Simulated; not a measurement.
Starting structure for a constructed model of the (111) surface of fcc Al, a layer of Sc in place of the third plane (bottom of the slab: a bare face, its two planes held).

```xyz
6
Lattice="2.8581 0.0000 0.0000 -1.4290 2.4752 0.0000 0.0000 0.0000 28.5000" Properties=species:S:1:pos:R:3 pbc="T T T"
Al     0.0000     1.6501     8.1219
Al     1.4290     0.8251    10.4556
Al     0.0000     0.0000    12.7892
Sc     0.0000     1.6501    15.4168
Al     1.4290     0.8251    18.0444
Al     0.0000     0.0000    20.3781
```

Level of theory: PBE (plane waves to 420 eV, PAW).

Set-up: 6 atoms, 12.3 Å thick at the start with caps and adatoms (thin: gaps and levels are the slab's own); mesh 15x15x1; 0.1 eV smearing; dipole correction on; 2 atoms held, the rest relaxed; symmetry of the start imposed; no spin, no spin-orbit, no U. Held atoms (counted from 1): 1, 2.

Q: Which atoms move most when this structure relaxes, how far, and what energy is gained?

A: the energy falls by 0.046 eV. In PBE it is, or lies within 0.01 eV a 1x1 cell of, the lowest of the 2 structures of its composition computed so far; larger cells were not tried. Moves over a fifth of the largest (Å, atoms counted from 1):

```csv
atom,Δx,Δy,Δz
Al5,0.00,0.00,-0.27
Al6,0.00,0.00,-0.22
Sc4,0.00,0.00,-0.16
```

Path of the relaxation:

```tsv
step	E − E_final (eV)	largest force component (eV/Å)
1	0.046	0.379
2	0.015	0.279
3	0.000	0.022
5	0.000	0.023
7	0.000	0.002
```
